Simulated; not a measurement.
```xyz
20
Lattice="3.9989 0.0000 0.0000 -1.9994 3.4631 0.0000 0.0000 0.0000 32.7904" Properties=species:S:1:pos:R:3 pbc="T T T"
Be     0.0000     0.0000     0.0126
Te     0.0000     0.0000     2.4756
Be     0.0000     4.6175     3.3000
Te     0.0000     4.6175     5.7490
Be     0.0000     2.3088     6.5688
Te     0.0000     2.3088     9.0203
Be     0.0000     0.0000     9.8402
Te     0.0000     0.0000    12.2919
Be     0.0000     4.6175    13.1118
Te     0.0000     4.6175    15.5634
Be     0.0000     2.3088    16.3831
Te     0.0000     2.3088    18.8343
Be     0.0000     0.0000    19.6576
Te     0.0000     0.0000    22.1230
Be     0.0000     2.3088    22.9509
Te     0.0000     2.3088    25.4139
Be     0.0000     0.0000    26.2381
Te     0.0000     0.0000    28.6867
Be     0.0000     4.6175    29.5098
Te     0.0000     4.6175    31.9751
```

All values below come from PBE (plane waves to 420 eV, PAW). Scalar-relativistic, without spin–orbit coupling; with elements this heavy it can move edges by tenths of an eV. Its k-point mesh 9×9×2, Fermi–Dirac width 0.01 eV.

Q: Which polytype is this, and how does it compare with the cubic form?

A: BeTe 10H (hccccchhch), stacking ACBACBABAC, hexagonality 40 %, space group P3m1 (a stacking that need not occur in nature); +1.8 meV/atom against 3C, layer spacing over a = 0.8200 (ideal 0.8165).
